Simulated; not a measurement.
The reference is SrTe in the rock salt structure (space group Fm-3m, No. 225; a = 6.6067 Å). Axes: x, y, z lie along the cube axes.

Now apply this change: tensile biaxial strain of 4.22 % in the plane normal to [111], as in epitaxy on a mismatched substrate; the out-of-plane cell vector and the atoms relax.

Levels (PAW): PBEsol (420 eV, without spin-orbit coupling); r2SCAN (500 eV, spin-orbit coupling left out); HSE06 (420 eV, no spin-orbit coupling).

One geometry, relaxed with PBEsol, under each level:

```csv
level,band gap,lowest conduction level above the VBM at special points,electron mass,hole mass,pressure
PBEsol,1.42 eV,F 1.42 eV; Γ 2.28 eV; S₀ 2.37 eV; S₂ 2.37 eV,"1.3 mₑ along k, 0.25 mₑ across (at F)","0.18 mₑ out of plane, 0.52 mₑ in plane (at Γ)",-1.43 GPa
r2SCAN,1.89 eV,F 1.89 eV; Γ 3.11 eV; S₀ 2.87 eV; S₂ 2.87 eV,"1.2 mₑ along k, 0.26 mₑ across (at F)","0.22 mₑ out of plane, 0.56 mₑ in plane (at Γ)",0.04 GPa
HSE06,…,…,–,–,–
```

Give the withheld HSE06 results.


- HSE06, band gap: 2.21 eV
- HSE06, lowest conduction level above the VBM at special points: F 2.21 eV; Γ 3.23 eV; S₀ 3.21 eV

Single points use the geometry relaxed with PBEsol. Their cutoffs differ, which shifts pressures a little. HSE06 gaps are upper bounds (no full band path). With Te present, leaving out spin-orbit coupling can change the band edges. Effective masses come from finite differences of ±0.01 Å⁻¹. Along k means along the line from Γ to the band edge. Stability against distortions was not tested. k-point labels follow each cell's own Brillouin zone.
